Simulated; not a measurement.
# Ge2Sb2Te5 (space group P-3m1, No. 164)

```
CELL_PARAMETERS angstrom
      4.29363     0.00000     0.00000
     -2.14681     3.71839     0.00000
      0.00000     0.00000    17.63591
ATOMIC_POSITIONS crystal
  Te 0.00000 0.00000 0.00000
  Ge 0.66667 0.33333 0.09824
  Ge 0.33333 0.66667 0.90176
  Te 0.33333 0.66667 0.19409
  Te 0.66667 0.33333 0.80591
  Sb 0.00000 0.00000 0.30944
  Sb 0.00000 0.00000 0.69056
  Te 0.66667 0.33333 0.40641
  Te 0.33333 0.66667 0.59359
```

Method: PBE (PAW; 420 eV plane waves; no SOC), earlier PAW set. Γ-centred 9×9×2 mesh, Fermi–Dirac width 0.05 eV.

| Quantity | Result |
|---|---|
| Volume per atom | 31.28 Å³ |
| Density | 6.06 g/cm³ |
| Band gap | 0.53 eV, indirect, Γ → K–Γ (88 % along) |
| Hole mass | 0.52 mₑ along c, 0.12 mₑ across |
| Total energy | -6273.374 eV/atom (σ→0; compares only within this code and set-up) |

Spin-orbit coupling, missing from the scalar runs, can matter with Sb and Te. Effective masses come from finite differences of ±0.01 Å⁻¹. Stability against distortions was not tested.
